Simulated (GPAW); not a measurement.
Input and output of a self-consistent single point for LiZn2CrO4 (I4/mmm, 8 atoms in the cell) (GPAW).

Method of the run: PBEsol, GPAW PAW datasets PBEsol (made by gpaw-setup) (plane waves; GPAW 25.7.0).

The change in words: lattice scaled by 0.98. Reference geometry:
```yaml
crystal:
  lattice:
    - [-2.08728, 2.08728, 4.43677]
    - [2.08728, -2.08728, 4.43677]
    - [2.08728, 2.08728, -4.43677]
  atoms:
    - { symbol: Li, position: [0.00000, 0.00000, 0.00000] }
    - { symbol: Zn, position: [0.25000, 0.75000, 0.50000] }
    - { symbol: Zn, position: [0.75000, 0.25000, 0.50000] }
    - { symbol: Cr, position: [0.50000, 0.50000, 0.00000], spin: 3.0 }
    - { symbol: O, position: [0.00000, 0.50000, 0.50000] }
    - { symbol: O, position: [0.50000, 0.00000, 0.50000] }
    - { symbol: O, position: [0.27376, 0.27376, 0.00000] }
    - { symbol: O, position: [0.72624, 0.72624, 0.00000] }
```
(The spins are starting values, not results.)

Reference input (self-consistent single point, DFT PBEsol, plane waves, GPAW PAW datasets PBEsol (made by gpaw-setup)): spinpol = true; mode = pw; ecut = 950 eV; xc = PBEsol; kpts = 5 5 5; mesh shift (steps) = 0 0 0; occupations.name = fermi-dirac; occupations.width = 0.01 eV; nbands = -6; convergence.bands = -4; symmetry.symmorphic = false; symmetry.tolerance = 0.0005. This run's input differs from it in these lines:

```diff
@@ -5,5 +5,5 @@
 atoms = Atoms(['Li', 'Zn', 'Zn', 'Cr', 'O', 'O', 'O', 'O'],
-              cell=[[-2.087280, 2.087280, 4.436770],
-                    [2.087280, -2.087280, 4.436770],
-                    [2.087280, 2.087280, -4.436770]],
+              cell=[[-2.045534, 2.045534, 4.348035],
+                    [2.045534, -2.045534, 4.348035],
+                    [2.045534, 2.045534, -4.348035]],
               scaled_positions=[[0.000000, 0.000000, 0.000000],
```

The program printed (abridged):

```
     iter     time        total  log10-change:  magmom
                         energy   eigst   dens
iter:   1 --:--:--   -53.889269   +0.87           +2.9863
iter:   2 --:--:--   -53.424754   +0.21  -0.99    +2.9959
iter:   3 --:--:--   -50.661529   -0.36  -1.05    +3.0003
iter:   4 --:--:--   -50.437741   -0.91  -1.33    +3.0000
iter:   5 --:--:--   -50.667884   -0.86  -1.43    +2.9999
iter:   6 --:--:--   -50.651984   -1.28  -1.87    +2.9973
iter:   7 --:--:--   -50.352497   -1.13  -1.82    +2.9873
iter:   8 --:--:--   -50.302073   -2.16  -2.11    +2.9926
iter:   9 --:--:--   -50.304337   -3.03  -2.57    +2.9980
   [... lines left out ...]
iter:  17 --:--:--   -50.297255c  -5.76  -3.75    +3.0000
iter:  18 --:--:--   -50.297259c  -5.63  -3.81    +3.0000
iter:  19 --:--:--   -50.297251c  -6.06  -3.84    +3.0000
iter:  20 --:--:--   -50.297252c  -5.40  -3.90    +3.0000
iter:  21 --:--:--   -50.297244c  -6.07  -4.15c   +3.0000
iter:  22 --:--:--   -50.297243c  -6.87  -4.50c   +3.0000
iter:  23 --:--:--   -50.297241c  -6.62  -4.52c   +3.0000
iter:  24 --:--:--   -50.297241c  -6.38  -4.55c   +3.0000
iter:  25 --:--:--   -50.297241c  -7.08  -4.52c   +3.0000
iter:  26 --:--:--   -50.297241c  -7.28  -4.77c   +3.0000
iter:  27 --:--:--   -50.297240c  -7.56c -4.85c   +3.0000
Converged after 27 iterations.

Dipole moment: (0.000000, -0.000000, -0.000000) |e|*Ang

Total magnetic moment: (0.000000, 0.000000, 3.000000)
Local magnetic moments:
   0 Li ( 0.000000,  0.000000,  0.001375)
   1 Zn ( 0.000000,  0.000000,  0.015076)
   2 Zn ( 0.000000,  0.000000,  0.015076)
   3 Cr ( 0.000000,  0.000000,  2.677229)
   4 O  ( 0.000000,  0.000000,  0.013836)
   5 O  ( 0.000000,  0.000000,  0.013836)
   6 O  ( 0.000000,  0.000000,  0.006762)
   7 O  ( 0.000000,  0.000000,  0.006762)

Energy contributions relative to reference atoms: (reference = -134535.518950)

Kinetic:        +57.777039
Potential:      -55.549178
External:        +0.000000
XC:             -53.594804
Entropy (-ST):   -0.000042
Local:           +1.069725
SIC:             +0.000000
--------------------------
Free energy:    -50.297262
   [... lines left out ...]
Fermi level: 7.19636
Gap: 0.096 eV
Direct gap: 1.029 eV
   [... lines left out ...]
  2 Zn   -0.00000   -0.00000    0.00000
  3 Cr    0.00000    0.00000   -0.00000
  4 O     0.00000    0.00000   -0.00000
  5 O     0.00000    0.00000   -0.00000
  6 O     0.00000    0.00000   -0.24994
  7 O     0.00000    0.00000    0.24994

Stress tensor:
    -0.020527    -0.000000    -0.000000
    -0.000000    -0.020527    -0.000000
    -0.000000    -0.000000    -0.019928
Stress (GPa, Voigt): [-3.2887 -3.2887 -3.1928 -0.     -0.     -0.    ]
```

The run converged in 27 iterations. GPAW prints stress with tension positive. Against the reference run the free energy falls by 9.0 meV/atom, the largest force goes from 0.139 to 0.250 eV/Å, the gap on the mesh goes from 0.067 to 0.096 eV and the net moment stays at 3.000 μB per cell.

The starting cell comes from a database of computed structures (which also holds hypothetical and non-ambient phases and stackings), without a prior relaxation at this level. For this run, on top of that: lattice scaled by 0.98. With one magnetic atom in the cell only a parallel order is possible.

Cost on one core of a shared machine: roughly 7 min.
